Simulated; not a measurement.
Take PtSe2 in the CdI2 type structure (space group P-3m1, No. 164; a = 3.772 Å, c = 4.821 Å; layered; relaxed with 0.1 eV smearing) as the base.

Structures relaxed with PBE-D3(BJ)/PAW, without spin-orbit coupling.

Base:

Simulated powder pattern, Co Kα, λ = 1.79026 Å (kinematic, ideal powder, no thermal factors, no anomalous dispersion; the 10 strongest lines at most, above 2 %, up to 2θ = 90°):

```tsv
2θ (°)	I/Imax (%)	hkl
21.40	38	(001)
31.81	18	(100)
38.66	100	(011)
54.97	47	(102)
56.67	36	(110)
61.28	15	(111)
67.70	3.3	(003)
70.71	18	(201)
76.74	12	(103)
82.90	16	(022)
```

After one change:

Simulated powder pattern, Co Kα, λ = 1.79026 Å (kinematic, ideal powder, no thermal factors, no anomalous dispersion; the 10 strongest lines at most, above 2 %, up to 2θ = 90°):

| 2θ (°) | I/Imax (%) |
|---|---|
| 21.08 | 42 |
| 31.32 | 18 |
| 38.06 | 100 |
| 54.09 | 48 |
| 55.75 | 37 |
| 60.28 | 17 |
| 66.57 | 2.8 |
| 69.51 | 18 |
| 75.41 | 13 |
| 81.41 | 16 |

Q: Which of these changes matches the shifts?
A) isotropic strain −1.00 %
B) isotropic strain +1.50 %
C) isotropic strain +2.50 %
D) isotropic strain +0.50 %

A: B, isotropic strain +1.50 %. Its volume per atom is 20.71 Å³ against 19.80 Å³, and its space group is P-3m1 (No. 164).

No phonon test of stability was made. The final runs are not spin-polarised.
